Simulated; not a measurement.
Band offset of Si/AlP (110) on Si by the potential line-up, from a (110) superlattice of 7 layers of Si and 7 of AlP (both in the zinc blende type), in-plane lattice that of Si; the cell holds Si14Al7P7. Offsets are the edge of AlP less that of Si.

Values marked by level come from PBE (plane waves to 420 eV, PAW); HSE06 (plane waves to 420 eV, PAW). Geometries and values that name no level are of the first. No spin–orbit coupling; PBE gaps are too small against experiment. Its k-point mesh 6×5×1, Fermi–Dirac width 0.01 eV. HSE06 ran on meshes of its own (4×3×1, 5×4×5); its edges and gaps are taken over the mesh and over extra points off it, mostly where PBE has its edges.

```json
[
 {"quantity (eV)": "valence edge over the bulk's mean potential (HSE06)", "Si": "4.333", "AlP": "2.288"},
 {"quantity (eV)": "conduction edge over the same (HSE06)", "Si": "5.494", "AlP": "4.527"}
]
```

In the superlattice the mean electrostatic potential energy in AlP lies +0.995 eV against that in Si (PBE).

Work out the offsets.

Valence: 2.288 − (4.333) + (+0.995) = -1.05 eV. Conduction: 4.527 − (5.494) + (+0.995) = +0.03 eV.
